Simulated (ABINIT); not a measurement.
# Input and output of a self-consistent single point for Sn (I4_1/amd, 2 atoms in the cell) (ABINIT)

Method: PBE, norm-conserving pseudopotentials (PseudoDojo nc-sr-05 PBE standard) (plane waves; ABINIT 10.0.3).

The input file:

```
# Sn, PseudoDojo nc-sr-05 PBE standard
pp_dirpath "./"
pseudos "Sn.upf"
acell 4.5088585831 4.5088585831 4.5088585831 Angstrom
rprim
        -0.6599710204    0.6599710204    0.3589937387
         0.6599710204   -0.6599710204    0.3589937387
         0.6599710204    0.6599710204   -0.3589937387
natom 2
ntypat 1
znucl 50
typat 1 1
xcart
        -0.0000000000    5.6232882647    1.5294044855
         0.0000000000    0.0000000000    0.0000000000
ecut 72 Ry
occopt 7
tsmear 0.2 eV
nband 19
kptopt 1
ngkpt 7 7 7
nshiftk 1
shiftk 0 0 0
nstep 80
toldfe 1.0e-09
prtwf 0
prtden 0
prtvol 1
```

The program printed (abridged):

```
 Symmetries : space group I4_1/a m d (#141); Bravais tI (body-center tetrag.)

 -outvars: echo values of preprocessed input variables --------
            acell      8.5205078940E+00  8.5205078940E+00  8.5205078940E+00 Bohr
             ecut      3.60000000E+01 Hartree
              ixc     -101130
         kptrlatt        7    0    0      0    7    0      0    0    7
          kptrlen      4.28233258E+01
            natom           2
            nband          19
            ngfft          48      48      48
             nkpt          40
            nstep          80
             nsym          16
           ntypat           1
           occopt           7
            rprim     -6.5997102040E-01  6.5997102040E-01  3.5899373870E-01
                       6.5997102040E-01 -6.5997102040E-01  3.5899373870E-01
                       6.5997102040E-01  6.5997102040E-01 -3.5899373870E-01
          spgroup         141
           toldfe      1.00000000E-09 Hartree
           tsmear      7.34986508E-03 Hartree
            typat      1  1
             xred      7.4999999836E-01  2.4999999945E-01  4.9999999891E-01
                      -1.6360276328E-09 -5.5083055478E-10 -1.0851971197E-09
            znucl       50.00000

== DATASET  1 ==================================================================

 Real(R)+Recip(G) space primitive vectors, cartesian coordinates (Bohr,Bohr^-1):
 R(1)= -5.6232883  5.6232883  3.0588090  G(1)=  0.0000000  0.0889159  0.1634623
 R(2)=  5.6232883 -5.6232883  3.0588090  G(2)=  0.0889159  0.0000000  0.1634623
 R(3)=  5.6232883  5.6232883 -3.0588090  G(3)=  0.0889159  0.0889159  0.0000000
 Unit cell volume ucvol=  3.8689494E+02 bohr^3
 Angles (23,13,12)=  9.74046746E+01  9.74046746E+01  1.37923178E+02 degrees

 getcut: wavevector=  0.0000  0.0000  0.0000  ngfft=  48  48  48
         ecut(hartree)=     36.000   => boxcut(ratio)=   2.08588

12 -101130 3 -1 1640                          pspcod,pspxc,lmax,lloc,mmax
     nproj     2     2     2     2

   3.09063142E+03                                ecore*ucvol(ha*bohr**3)

_setup2: Arith. and geom. avg. npw (full set) are    3991.047    3991.035

--- !BeginCycle
solver: {iscf: 7, nstep: 80, nline: 4, wfoptalg: 0, }
tolerances: {toldfe: 1.00E-09, }
...

     iter   Etot(hartree)      deltaE(h)  residm     vres2
 ETOT  1  -157.09822053610    -1.571E+02 5.810E-01 2.166E+00
 ETOT  2  -157.67243618106    -5.742E-01 1.255E-02 2.436E+00
 ETOT  3  -157.67272693532    -2.908E-04 1.412E-02 2.798E-01
 ETOT  4  -157.67274507213    -1.814E-05 1.739E-03 2.781E-02
 ETOT  5  -157.67274744817    -2.376E-06 2.489E-04 5.490E-05
 ETOT  6  -157.67274745296    -4.788E-09 1.721E-04 9.460E-06
 ETOT  7  -157.67274745420    -1.235E-09 9.881E-05 1.082E-07
 ETOT  8  -157.67274745421    -1.683E-11 7.269E-05 2.674E-09
 ETOT  9  -157.67274745421     2.586E-12 4.052E-05 3.708E-11

 At SCF step    9, etot is converged :
  for the second time, diff in etot=  2.586E-12 < toldfe=  1.000E-09

 Cartesian components of stress tensor (hartree/bohr^3)
  sigma(1 1)=  2.96104261E-05  sigma(3 2)=  0.00000000E+00
  sigma(2 2)=  2.96104261E-05  sigma(3 1)=  0.00000000E+00
  sigma(3 3)=  4.54804385E-06  sigma(2 1)=  0.00000000E+00

 ----iterations are completed or convergence reached----

 reduced coordinates (array xred) for    2 atoms
       0.749999998364      0.249999999449      0.499999998915
      -0.000000001636     -0.000000000551     -0.000000001085
 cartesian forces (eV/Angstrom) at end:
    1     -0.00000000000000    -0.00000000000000    -0.00000000000000
    2     -0.00000000000000    -0.00000000000000    -0.00000000000000
 frms,max,avg= 0.0000000E+00 0.0000000E+00   0.000E+00  0.000E+00  0.000E+00 e/A
 length scales=  8.520507893970  8.520507893970  8.520507893970 bohr
              =  4.508858583100  4.508858583100  4.508858583100 angstroms
 Fermi (or HOMO) energy (hartree) =   0.08798   Average Vxc (hartree)=  -0.37755
 Eigenvalues (hartree) for nkpt=  40  k points:
 kpt#   1, nband= 19, wtk=  0.00292, kpt=  0.0000  0.0000  0.0000 (reduced coord)
  -0.70397   -0.70115   -0.70000   -0.69937   -0.69489   -0.69489   -0.69455   -0.69455
  -0.69208   -0.68854   -0.30416   -0.04959    0.02280    0.02280    0.20256    0.30853
   0.30853    0.32906    0.33275
      occupation numbers for kpt#   1
   2.00000    2.00000    2.00000    2.00000    2.00000    2.00000    2.00000    2.00000
   2.00000    2.00000    2.00000    2.00000    2.00000    2.00000    0.00000    0.00000
   0.00000    0.00000    0.00000
 prteigrs : prtvol=0 or 1, do not print more k-points.

--- !EnergyTerms
comment             : Components of total free energy in Hartree
kinetic             :  9.38715965945698E+01
hartree             :  3.52761735711867E+01
xc                  : -4.41345471080623E+01
Ewald energy        : -9.68656190418378E+01
psp_core            :  7.98829637360437E+00
local_psp           : -7.53885362645182E+01
non_local_psp       : -7.84193845373821E+01
internal            : -1.57672020412439E+02
'-kT*entropy'       : -7.27041770632799E-04
total_energy        : -1.57672747454210E+02
total_energy_eV     : -4.29049365523735E+03
band_energy         : -1.45030867008927E+01
...

-Cartesian components of stress tensor (GPa)         [Pressure= -6.2538E-01 GPa]
- sigma(1 1)=  8.71168667E-01  sigma(3 2)=  0.00000000E+00
- sigma(2 2)=  8.71168667E-01  sigma(3 1)=  0.00000000E+00
- sigma(3 3)=  1.33808047E-01  sigma(2 1)=  0.00000000E+00

 Calculation completed.
```

The run converged in 9 iterations.

The starting cell comes from a database of computed structures (which also holds hypothetical and non-ambient phases and stackings), without a prior relaxation at this level. Its lattice was rescaled by a random factor within 2.5 % of one.

Cost on one core of a shared machine: roughly 70 s.
